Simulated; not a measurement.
Consider GaN in the zinc blende structure (space group F-43m, No. 216; a = 4.4979 Å). Axes: x, y, z lie along the cube axes.

Structures relaxed with r2SCAN/PAW, without spin-orbit coupling.

Base:

Simulated powder pattern, Cu Kα1, λ = 1.54056 Å (kinematic, ideal powder, no thermal factors, no anomalous dispersion; the 8 strongest lines at most, above 2 %, up to 2θ = 90°):

```json
[
 {"2θ (°)": "34.51", "I/Imax (%)": "100", "hkl": "(111)"},
 {"2θ (°)": "40.06", "I/Imax (%)": "33", "hkl": "(200)"},
 {"2θ (°)": "57.94", "I/Imax (%)": "41", "hkl": "(220)"},
 {"2θ (°)": "69.22", "I/Imax (%)": "37", "hkl": "(311)"},
 {"2θ (°)": "72.77", "I/Imax (%)": "7.7", "hkl": "(222)"},
 {"2θ (°)": "86.47", "I/Imax (%)": "6.1", "hkl": "(400)"}
]
```

It is then changed as follows: biaxial strain +1.00 %, plane normal [001], relaxed out of plane (Cartesian); in-plane vectors clamped, the third vector and the atoms free.

After the change:

Simulated powder pattern, Cu Kα1, λ = 1.54056 Å (kinematic, ideal powder, no thermal factors, no anomalous dispersion; the 8 strongest lines at most, above 2 %, up to 2θ = 90°):

```tsv
2θ (°)	d (Å)	I/Imax (%)	hkl
34.41	2.604	100	(111)
39.65	2.271	22	(200)
40.52	2.224	10	(020)
57.32	1.606	14	(202)
57.98	1.589	27	(220)
68.59	1.367	25	(311)
69.79	1.346	12	(131)
72.53	1.302	7.7	(222)
```

The indices refer to the base's conventional cell. In the table after the change they are written in the axis order x, z, y: the middle index is the one along the plane normal (z), and the first and last lie in the strained plane. One index is shown for lines that coincide. The space group is now I-4m2 (No. 119).

No phonon test of stability was made. This is not the structure that GaN has at room temperature and ambient pressure.
